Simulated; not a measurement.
Take TlBr in the CsCl type structure (space group Pm-3m, No. 221; a = 3.915 Å) as the base. Axes: x, y, z lie along the cube axes.

Calculations: PBEsol, no SOC.

For the base:

The band gap is 1.59 eV. The hole mass is 0.20 mₑ along k, 0.43 mₑ across (at X).

Now apply this change: compressive biaxial strain of 1.50 % in the plane normal to [001], as in epitaxy on a mismatched substrate; the out-of-plane cell vector and the atoms relax.

Problem. Predict the new band gap.

Solution. The band gap drops by 0.17 eV (1.59 eV → 1.42 eV).

Problem. What happens to the energy relative to the base?

Solution. The energy increases by 1.9 meV/atom.

Problem. Estimate the effect on the hole mass.

Solution. The hole mass goes from 0.20 mₑ along k, 0.43 mₑ across (at X) to 0.19 mₑ along k, 0.43 mₑ across (at Z).

Problem. How does this affect the out-of-plane strain?

Solution. The out-of-plane strain comes out as +1.34 %.

With Tl present, leaving out spin-orbit coupling can change the band edges. Masses are band curvatures over ±0.01 Å⁻¹ around the edge. Along k means along the line from Γ to the band edge. Whether these cells are dynamically stable was not tested.
